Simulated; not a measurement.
A zone-centre phonon calculation of MgNiF6 (R-3, 8 atoms in the cell) with the program.

Method of the run: LDA (PW92), default PAW files made with PBE (plane waves).

```
CELL_PARAMETERS angstrom
      2.41348     1.39342     4.37887
     -2.41348     1.39342     4.37887
      0.00000    -2.78685     4.37887
ATOMIC_POSITIONS crystal
  Mg 0.50000 0.50000 0.50000
  Ni 0.00000 0.00000 0.00000
  F  0.37297 0.76937 0.09415
  F  0.62703 0.23063 0.90585
  F  0.09415 0.37297 0.76937
  F  0.90585 0.62703 0.23063
  F  0.76937 0.09415 0.37297
  F  0.23063 0.90585 0.62703
```

Reference input (self-consistent single point, DFT, LDA (PW92), plane waves, default PAW files made with PBE): basis.ecutwfc = 420 eV; kpoints.mp_grid.grid = 7 7 7; hamiltonian.xc = lda; hamiltonian.pseudopotentials = {kind: paw} (the program's default PAW files); scf.occupations.method = gaussian; scf.occupations.width = 0.1 eV. This run's input differs from it in these lines:

Input:
```diff
@@ -17,3 +17,3 @@
 kpoints:
-  mp_grid: { grid: [7, 7, 7] }
+  mp_grid: { grid: [3, 3, 3] }
 hamiltonian:
@@ -22,7 +22,7 @@
 scf:
-  occupations: { method: gaussian, width: 0.1 }
-output:
-  forces: true
-  eigenvalues: true
-  stress: true
+  occupations: { method: fixed }
+phonons:
+  method: dfpt
+  dielectric: true
+  rigid_motions: translations
```

Output, abridged:

```
SCF iter   1: F=—  HF=-12438.530017 eV  |F-HF|=—  |Δ(HF+E_count)|=         —  Δρ=2.28e-2  dr2=3.01e-1  ethr=1.77e-3  ⟨swp⟩=4.2  Hψ=2058  notcnv=0  defer=84
all-band conjugate gradients solve this SCF's bands
preconditioner: auto → Resta (q_TF=auto, 2.624 Å⁻¹)
SCF iter   2: F=—  HF=-12438.438129 eV  |F-HF|=—  |Δ(HF+E_count)|=   9.19e-2  Δρ=1.09e-2  dr2=6.44e-2  ethr=4.31e-4  ⟨swp⟩=2.1  Hψ=1086  notcnv=0  defer=84
   [... lines left out ...]
SCF iter   9: F=—  HF=-12438.428660 eV  |F-HF|=—  |Δ(HF+E_count)|=   6.99e-9  Δρ=3.44e-6  dr2=3.32e-9  ethr=8.58e-11  ⟨swp⟩=2.5  Hψ=870  notcnv=0  defer=41
SCF iter  10: F=—  HF=-12438.428660 eV  |F-HF|=—  |Δ(HF+E_count)|=  1.67e-10  Δρ=8.39e-7  dr2=4.19e-10  ethr=4.74e-12  ⟨swp⟩=2.0  Hψ=1030  notcnv=0  defer=41
SCF iter  11: F=—  HF=-12438.428660 eV  |F-HF|=—  |Δ(HF+E_count)|=  2.91e-11  Δρ=4.09e-7  dr2=1.08e-10  ethr=1.00e-12  ⟨swp⟩=12.9  Hψ=3876  notcnv=0
SCF iter  12: F=-12438.428660 eV  HF=-12438.428660 eV  |F-HF|=3.64e-12  |Δ(HF+E_count)|=  3.64e-12  Δρ=8.62e-8  dr2=5.59e-12  ethr=1.00e-12  ⟨swp⟩=5.0  Hψ=2502  notcnv=0
SCF 1 converged in 12 iterations: F = -12438.428660 eV  dr2 = 5.59e-12
DFPT response loops at q = (0, 0, 0) (fractional): preconditioner auto → Resta (q_TF=auto, 2.624 Å⁻¹)  ε∞=6.6 (no band partly filled) …
DFPT response loops at Γ: preconditioner auto → Resta (q_TF=auto, 2.624 Å⁻¹)  ε∞=6.6 (no band partly filled) …
── the response to a field inside a basis, on 4×4×4 k-points: an SCF that follows is theirs, and a resumed run solves both again ──
Crystal: 8 atoms, lattice volume = 88.357 Å³
   [... lines left out ...]
WARN: field response: ε∞ stands inside a basis, on 4×4×4 points …
Free energy (F): -12438.428660 eV
Fermi energy:    2.100368 eV
   [... lines left out ...]
        150.90      2             0.0000
        204.71      1             0.0000
        217.95      1             0.7531
   [... 15 lines left out ...]
  optical modes at Γ + LO–TO along q̂ = [0.0000, 0.0000, 1.0000]:
      ω (cm⁻¹)  modes    IR ((D/Å)²/amu)
        150.90      2             0.0000
        204.71      1             0.0000
        217.95      2             1.5062
   [... 11 lines left out ...]
```

The ground state converged in 12 iterations. A second self-consistent run, on the 4×4×4 k-points of the field response, took 6 more.

Summary of the result:
| Property | Result |
|---|---|
| Free energy E − TS (on the zero of these files) | -12438.4287 eV |
| Top of the valence band (on the code's own zero) | 2.10 eV |
| Gap on the k-point mesh | 1.39 eV |
| Zone-centre frequencies (cm⁻¹; negative means imaginary) | 0, 0, 0, 151, 151, 205, 218, 218, 229, 285, 285, 289, 305, 305, 316, 366, 388, 388, 501, 501, 564, 594, 594, 597 |
| ε∞, from the field response on 4×4×4 k-points (xx, yy, zz) | 3.58, 3.58, 4.04 |
| Born charges, from the field response on 4×4×4 k-points (mean of the diagonal, e) | Mg 2.55, Ni 2.27, F -0.80, F -0.80, F -0.80, F -0.80, F -0.80, F -0.80 |

The starting cell comes from a database of computed structures (which also holds hypothetical and non-ambient phases and stackings), without a prior relaxation at this level. Forces of about 0.40 eV/Å remain on the F atoms, so the frequencies are not those of the relaxed crystal. Its lattice was rescaled by up to half a per cent. The frequencies listed for the zone centre hold no LO-TO term.

Cost on one core of a shared machine: roughly 80 s.
